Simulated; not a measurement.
The parent structure is AlN in the wurtzite structure (space group P6_3mc, No. 186).

```yaml
crystal:
  lattice:
    - [3.13023, 0.00000, 0.00000]
    - [-1.56512, 2.71086, 0.00000]
    - [0.00000, 0.00000, 5.01801]
  atoms:
    - { symbol: Al, position: [0.33333, 0.66667, 0.00023] }
    - { symbol: Al, position: [0.66667, 0.33333, 0.50023] }
    - { symbol: N, position: [0.33333, 0.66667, 0.38177] }
    - { symbol: N, position: [0.66667, 0.33333, 0.88177] }
```

Cartesian axes are those of the cell as printed.

All numbers come from PBE, scalar-relativistic without spin-orbit coupling.

One thing is altered: the cell is compressed by 1.80 % along x with no lateral relaxation; the atoms relax in the strained cell.

Question: Predict the stress tensor and what it implies for the stiffness.

Answer: Stress of the strained cell less that of the base (GPa, compression positive):
```
   7.00    0.00    0.00
   0.00    2.37    0.00
   0.00    0.00    1.80
```

Then −Δσ_ii/ε with ε = -0.0180 gives secant stiffness values (nonlinear terms included at this strain): C11 ≈ 389 GPa, C12 ≈ 132 GPa and C13 ≈ 100 GPa.

As a check, the harmonic strain energy −½ V₀ Δσ:ε is 4.2 meV/atom; the computed energy rise is 4.1 meV/atom.

No phonon test of stability was made.
